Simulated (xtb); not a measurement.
xtb 6.7.1, GFN2-xTB: Y(OMe)(NH2)2 (C[O][Y]([NH2])[NH2]), 12 atoms. The geometry is a generated start, not checked to be a minimum at this level.

```json
{
 "method": "GFN2-xTB",
 "--acc": "1 (default)",
 "--etemp (K)": "300 (default)",
 "detailed input (--input)": "none: ANC optimiser, Lindh (1995) Hessian, microcycle=20, maxdispl=1.0, hlow=0.01 (default)",
 "basis_functions": "33",
 "valence_electrons": "30"
}
```

```xyz
12

Y      0.7417     0.3859     0.2355
O      0.2242    -1.0655    -0.9470
C     -1.0950    -1.3797    -1.2693
H     -1.6994    -0.4784    -1.4830
H     -1.0979    -2.0084    -2.1722
H     -1.5800    -1.9508    -0.4590
N      1.4981    -0.2894     2.0887
H      1.8424    -1.2451     2.1654
H      2.0515     0.2604     2.7371
N     -0.2159     2.2160    -0.1536
H     -0.0733     3.1002     0.3258
H     -0.5964     2.4547    -1.0684
```

Charge 0 and multiplicity 1 are set for this test and not shown to be the ground state.

The structure is relaxed from this start with --opt LEVEL for the levels crude, sloppy, loose, lax, normal, tight, vtight, extreme, once each. Up to the end of the extreme run atoms move by at most 1.1 Å along an axis.

Which level is enough to come within 1 meV of the tightest end point?

tight: 69 cycles against 94, ending 0.33 meV above.

```json
[
 {"level": "crude", "cycles": "1", "energy above the extreme run (meV)": "28", "gradient norm (eV/Å)": "0.21"},
 {"level": "sloppy", "cycles": "1", "energy above the extreme run (meV)": "28", "gradient norm (eV/Å)": "0.21"},
 {"level": "loose", "cycles": "2", "energy above the extreme run (meV)": "27", "gradient norm (eV/Å)": "0.075"},
 {"level": "lax", "cycles": "3", "energy above the extreme run (meV)": "27", "gradient norm (eV/Å)": "0.11"},
 {"level": "normal", "cycles": "5", "energy above the extreme run (meV)": "26", "gradient norm (eV/Å)": "0.049"},
 {"level": "tight", "cycles": "69", "energy above the extreme run (meV)": "0.33", "gradient norm (eV/Å)": "0.0099"},
 {"level": "vtight", "cycles": "94", "energy above the extreme run (meV)": "under 0.01", "gradient norm (eV/Å)": "0.0015"},
 {"level": "extreme", "cycles": "94", "energy above the extreme run (meV)": "—", "gradient norm (eV/Å)": "0.0015"}
]
```
